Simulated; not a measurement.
System: cubic perovskite CsCaCl3. Method: PBEsol (PAW).

Run with plane-wave cutoff 520 eV, 6×6×6 k mesh, Fermi–Dirac smearing 0.01 eV, scalar-relativistic PAW data made under PBE.

A third-order Birch–Murnaghan fit to the energies gives V0 = 30.659 Å³/atom, B0 = 27.1 GPa, B′ = 4.7.

| V (Å³/atom) | P (GPa) |
|---|---|
| 28.821 | 1.942 |
| 29.434 | 1.219 |
| 30.048 | 0.574 |
| 30.661 | -0.001 |
| 31.274 | … |
| 31.887 | -0.972 |
| 32.500 | … |

Task: Estimate the withheld pressures from this fit; the answers are the runs' own values.

Result: 
- 31.274, P (GPa): -0.514
- 32.500, P (GPa): -1.380

The formula P = (3/2) B0 (x^(7/3) − x^(5/3)) [1 + (3/4)(B′ − 4)(x^(2/3) − 1)] with x = V0/V meets the computed pressures within 0.01 GPa when these rounded values are put in.

Measured, for comparison: equilibrium volume per atom 31.42 Å³/atom (temperature not stated, no zero-point or thermal correction, from a published cell, temperature and pressure not stated; as tabulated in Moreira and Dias (2007), arXiv:cond-mat/0703451). Computed less measured: equilibrium volume per atom -2.4 %.

Note: the relaxation could not lower the start's symmetry, so the cell can be a saddle point above a distorted one.

Spin–orbit coupling is not included.
